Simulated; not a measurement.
## Hypothetical diamond Ag, thickness series

Start from Ag in the diamond structure (space group Fd-3m, No. 227; a hypothetical phase, not in the database extracts checked).

```yaml
crystal:
  lattice:
    - [0.00000, 3.01914, 3.01914]
    - [3.01914, 0.00000, 3.01914]
    - [3.01914, 3.01914, 0.00000]
  atoms:
    - { symbol: Ag, position: [0.75000, 0.75000, 0.75000] }
    - { symbol: Ag, position: [0.50000, 0.50000, 0.50000] }
```

Cartesian axes are those of the cell as printed.

Free-standing slabs (2 atom(s) a layer) normal to [110] with 15 Å of vacuum; in-plane cell held at bulk.

Calculations: PBEsol, PAW, 420 eV (scalar-relativistic without spin-orbit coupling).

Notes on the quantities. layer's space group: with vacuum; excess energy per area of both faces: slab less bulk energy over the cell's area: twice a surface energy; uncertain by up to 0.09 J/m².

| case | layer's space group | thickness between the outermost nuclei | excess energy per area of both faces | shortest interatomic distance |
|---|---|---|---|---|
| base | – | – | – | 2.615 Å |
| 1 layer | Pmma (No. 51) | – | – | ___ |
| 2 layers | Pmna (No. 53) | 2.17 Å | 0.83 J/m² | 2.618 Å |
| 3 layers | Pmma (No. 51) | 4.35 Å | 0.86 J/m² | 2.621 Å |
| 4 layers | Pmna (No. 53) | 6.49 Å | 0.87 J/m² | 2.619 Å |
| 5 layers | Pmma (No. 51) | 8.63 Å | 0.9 J/m² | 2.615 Å |
| 6 layers | Pmna (No. 53) | 10.78 Å | 0.9 J/m² | 2.617 Å |
| 7 layers | Pmma (No. 51) | 12.91 Å | 0.9 J/m² | 2.609 Å |

Task: Estimate the withheld entry. A single layer consists of separate zigzag chains, with two nearest neighbours per atom, so it need not follow the trend of the thicker slabs.

Result: 
- 1 layer, shortest interatomic distance: 2.581 Å

The excess energy carries the mismatch between the slab's and the bulk's meshes. No phonon test of stability was made.
